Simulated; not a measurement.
The parent structure is BaHfO3 in the cubic perovskite structure (space group Pm-3m, No. 221; a = 4.2062 Å). Axes: x, y, z lie along the cube axes.

Structures relaxed with PBE, PAW, 420 eV (no spin-orbit coupling).

Base:

Simulated powder pattern, Mo Kα, λ = 0.71073 Å (kinematic, ideal powder, no thermal factors, no anomalous dispersion; the 14 strongest lines at most, above 2 %, up to 2θ = 40°):

| 2θ (°) | I/Imax (%) | hkl |
|---|---|---|
| 9.69 | 5.2 | (100) |
| 13.72 | 100 | (110) |
| 19.46 | 30 | (200) |
| 21.78 | 3.0 | (210) |
| 23.89 | 48 | (211) |
| 27.65 | 22 | (220) |
| 30.99 | 22 | (310) |
| 34.04 | 7.4 | (222) |
| 36.86 | 26 | (321) |
| 39.50 | 3.4 | (400) |

After one change:

Simulated powder pattern, Mo Kα, λ = 0.71073 Å (kinematic, ideal powder, no thermal factors, no anomalous dispersion; the 14 strongest lines at most, above 2 %, up to 2θ = 40°):

| 2θ (°) | I/Imax (%) |
|---|---|
| 13.59 | 100 |
| 13.74 | 97 |
| 19.37 | 60 |
| 23.65 | 24 |
| 23.74 | 47 |
| 24.01 | 23 |
| 27.37 | 22 |
| 27.69 | 21 |
| 30.75 | 22 |
| 30.96 | 22 |
| 36.48 | 13 |
| 36.54 | 13 |
| 36.72 | 13 |
| 37.03 | 13 |

Q: Which of these changes matches the shifts?
A) biaxial strain +2.50 %, plane normal [111], relaxed out of plane
B) biaxial strain +1.00 %, plane normal [111], relaxed out of plane
C) biaxial strain +2.00 %, plane normal [111], relaxed out of plane

A: B, biaxial strain +1.00 %, plane normal [111], relaxed out of plane. Its volume per atom is 15.08 Å³ against 14.88 Å³, and its space group is R-3m (No. 166).

Stability against distortions was not tested.
